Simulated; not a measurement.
fcc Yb was calculated with r²SCAN+SOC (PAW).

Run with plane-wave cutoff 560 eV, 18×18×18 k mesh, Fermi–Dirac smearing 0.05 eV, PAW data made under PBE.

The cell is scaled about its equilibrium volume:

```json
[
 {"V (Å³/atom)": "32.128", "P (GPa)": "1.31", "direct gap at Γ (eV)": "3.311", "smallest gap on the k mesh (eV)": "0.002"},
 {"V (Å³/atom)": "32.812", "P (GPa)": "0.82", "direct gap at Γ (eV)": "3.288", "smallest gap on the k mesh (eV)": "0.035"},
 {"V (Å³/atom)": "33.495", "P (GPa)": "0.37", "direct gap at Γ (eV)": "3.265", "smallest gap on the k mesh (eV)": "0.068"},
 {"V (Å³/atom)": "34.179", "P (GPa)": "-0.04", "direct gap at Γ (eV)": "3.244", "smallest gap on the k mesh (eV)": "0.095"},
 {"V (Å³/atom)": "34.862", "P (GPa)": "-0.42", "direct gap at Γ (eV)": "3.225", "smallest gap on the k mesh (eV)": "0.082"},
 {"V (Å³/atom)": "35.546", "P (GPa)": "-0.78", "direct gap at Γ (eV)": "3.208", "smallest gap on the k mesh (eV)": "0.069"},
 {"V (Å³/atom)": "36.230", "P (GPa)": "-1.11", "direct gap at Γ (eV)": "3.192", "smallest gap on the k mesh (eV)": "0.057"}
]
```

The smallest gap on the SCF mesh (0.10 eV at the equilibrium volume) lies elsewhere than Γ–Γ. Such mesh gaps are upper bounds: between the mesh points the band edges can come closer or overlap, so they don't show that fcc Yb is a semiconductor here. Real Yb is a metal at ambient pressure.
